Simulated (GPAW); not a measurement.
GPAW run on MgH2 (P4_2/mnm, 6 atoms in the cell): self-consistent single point.

Method of the run: PBE, GPAW PAW datasets PBE (gpaw-data 1.0.1) (plane waves; GPAW).

The change in words: lattice scaled by 0.98. Reference geometry:
```xyz
6
Lattice="4.5322 0.0000 0.0000 0.0000 4.5322 0.0000 0.0000 0.0000 3.0296" Properties=species:S:1:pos:R:3 pbc="T T T"
Mg     2.2661     2.2661     1.5148
Mg     0.0000     0.0000     0.0000
H      3.1525     3.1525     0.0000
H      1.3797     1.3797     0.0000
H      3.6458     0.8864     1.5148
H      0.8864     3.6458     1.5148
```

Reference input (self-consistent single point, DFT PBE, plane waves, GPAW PAW datasets PBE (gpaw-data 1.0.1)): mode = pw; ecut = 850 eV; xc = PBE; kpts = 6 6 9; mesh shift (steps) = 0 0 0; occupations.name = fixed-uniform; nbands = -8; convergence.density = 1e-05 e/electron; convergence.bands = -6; symmetry.symmorphic = false; symmetry.tolerance = 0.0005; maxiter = 100. This run's input differs from it in these lines:

```diff
@@ -5,5 +5,5 @@
 atoms = Atoms(['Mg', 'Mg', 'H', 'H', 'H', 'H'],
-              cell=[[4.532201, 0.000000, 0.000000],
-                    [0.000000, 4.532201, 0.000000],
-                    [0.000000, 0.000000, 3.029647]],
+              cell=[[4.441557, 0.000000, 0.000000],
+                    [0.000000, 4.441557, 0.000000],
+                    [0.000000, 0.000000, 2.969054]],
               scaled_positions=[[0.500000, 0.500000, 0.500000],
```

Log, with long lists cut:

```
     iter     time        total  log10-change:
                         energy   eigst   dens
iter:   1 --:--:--   -18.972214   +0.70
iter:   2 --:--:--   -18.861029   +0.22  -0.94
iter:   3 --:--:--   -17.846157   -0.44  -0.97
iter:   4 --:--:--   -17.854763   -1.17  -1.96
iter:   5 --:--:--   -17.858803   -2.06  -2.02
iter:   6 --:--:--   -17.865244c  -2.79  -1.99
iter:   7 --:--:--   -17.865329c  -4.06  -3.04
iter:   8 --:--:--   -17.865224c  -4.53  -2.93
iter:   9 --:--:--   -17.865155c  -0.43  -3.55
iter:  10 --:--:--   -17.865143c  -2.92  -3.82
iter:  11 --:--:--   -17.865132c  -2.64  -4.10
iter:  12 --:--:--   -17.865132c  -5.34  -5.06c
iter:  13 --:--:--   -17.865132c  -7.46c -5.22c
Converged after 13 iterations.

Dipole moment: (-0.000000, -0.000000, -0.000000) |e|*Ang

Energy contributions relative to reference atoms: (reference = -10949.250426)

Kinetic:        +13.980756
Potential:      -12.318563
External:        +0.000000
XC:             -19.469222
Entropy (-ST):   +0.000000
Local:           -0.058104
SIC:             +0.000000
--------------------------
Free energy:    -17.865132
Extrapolated:   -17.865132

Showing only first 2 kpts
 Kpt  Band  Eigenvalues  Occupancy
  0    10     -1.07522    2.00000
  0    11     -0.01002    2.00000
  0    12      5.11603    0.00000
  0    13      5.64147    0.00000

  1    10     -0.94877    2.00000
  1    11     -0.01028    2.00000
  1    12      5.32580    0.00000
  1    13      5.73650    0.00000

Fermi level: 2.42223

Gap: 3.996 eV
Transition (v -> c):
   [... lines left out ...]
Direct gap: 4.885 eV
   [... lines left out ...]
  0 Mg    0.00000    0.00000    0.00000
  1 Mg    0.00000    0.00000    0.00000
  2 H     0.01110    0.01110    0.00000
  3 H    -0.01110   -0.01110    0.00000
  4 H    -0.01110    0.01110    0.00000
  5 H     0.01110   -0.01110    0.00000

Stress tensor:
    -0.014706     0.000000     0.000000
     0.000000    -0.014706     0.000000
     0.000000     0.000000    -0.019400
Stress (GPa, Voigt): [-2.3561 -2.3561 -3.1082  0.      0.      0.    ]
```

The run converged in 13 iterations. GPAW prints stress with tension positive. Against the reference run the free energy goes up by 3.4 meV/atom, the pressure goes from -0.70 to 2.61 GPa, the largest force goes from 0.004 to 0.016 eV/Å and the gap on the mesh goes from 3.875 to 3.996 eV.

The starting cell comes from a database of computed structures (which also holds hypothetical and non-ambient phases and stackings), without a prior relaxation at this level. Its lattice was rescaled by a random factor within 2.5 % of one. For this run, on top of that: lattice scaled by 0.98.
